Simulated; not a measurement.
# Worked sum: formation energy of SiC (rock salt, Fm-3m) from the elements

We look at the formation energy of SiC (rock salt, Fm-3m) from the elements. Reaction: C (graphite) + Si (diamond) → SiC (rock salt). A negative value means that the right-hand side lies lower. The value is per atom of the solid.

SiC (rock salt, Fm-3m), 2 atoms in the cell; this is a structure built by hand that this text hasn't matched to a measured one. Conventional cell: a = b = c = 4.017 Å, α = β = γ = 90.00°.

Method: PAW, neutral cells at 0 K with nuclei at rest, on structures from PBE+D3(BJ). The program runs with its default PAW set. Other levels take these structures. The lattices are those relaxed with PBE+D3(BJ), so at other levels the solids can be strained, which adds to the spread. A dispersion term (D3(BJ), or D4 for r2SCAN) was computed beside these levels and is taken off wherever the name lacks it.

Total energies of the cells in eV, at zero smearing width. They compare only within one column; the weights balance every element.

```csv
cell,atoms,weight,PBE,PBEsol
SiC (rock salt),2,+4,-885.67528,-867.39533
C (graphite),4,−1,-1003.71719,-986.75221
Si (diamond),2,−2,-1271.61126,-1242.98375
```

PBE: 4 × (-885.67528) − (-1003.71719) − 2 × (-1271.61126) = 4.239 eV; dividing by 8 atoms gives 0.53 eV/atom.

PBEsol: 4 × (-867.39533) − (-986.75221) − 2 × (-1242.98375) = 3.138 eV; dividing by 8 atoms gives 0.39 eV/atom.

What follows from the PBE value: A formula unit of SiC has 2 atoms, so it forms with 0.5298 × 2 = 1.060 eV, or 102.3 kJ/mol at 96.485 kJ/mol per eV.
